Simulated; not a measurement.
Start from Ag in the fcc (Cu type) structure (space group Fm-3m, No. 225).

```yaml
crystal:
  lattice:
    - [0.00000, 2.05259, 2.05259]
    - [2.05259, 0.00000, 2.05259]
    - [2.05259, 2.05259, 0.00000]
  atoms:
    - { symbol: Ag, position: [0.00000, 0.00000, 0.00000] }
```

Cartesian axes are those of the cell as printed.

Level of theory: plane-wave PAW DFT at the r2SCAN level (unnamed code 500 eV), scalar-relativistic without spin-orbit coupling.

Strains are applied to the cell and any free atomic positions relax; under biaxial strain the out-of-plane vector relaxes too.

One change was made to it. Results:

| quantity | base | after |
|---|---|---|
| shortest interatomic distance | 2.903 Å | 2.851 Å |
| energy relative to the base (free energy F) | 0 meV/atom | +2.1 meV/atom |
| pressure (mean of the normal stresses, compression positive) | 0.0 GPa | 0.9 GPa |

**Question.** Which change produced these results?
(A) strain tensor (xx, yy, zz, yz, xz, xy) = (−1.77, +2.03, −1.58, +0.42, −0.42, −0.99) %
(B) biaxial strain −1.80 %, plane normal [001], relaxed out of plane
(C) isotropic strain +0.23 %
(D) isotropic strain −0.58 %

**Answer.** B, biaxial strain −1.80 %, plane normal [001], relaxed out of plane. For comparison, the pressure in the other runs: isotropic strain −0.58 % gives 1.9 GPa; strain tensor (xx, yy, zz, yz, xz, xy) = (−1.77, +2.03, −1.58, +0.42, −0.42, −0.99) % gives 1.5 GPa; isotropic strain +0.23 % gives -0.7 GPa.

Without a gap, meshes like the base's 19×19×19 leave anisotropic stresses uncertain by several tenths of a GPa, and small strain energies with them. Whether these cells are dynamically stable was not tested.
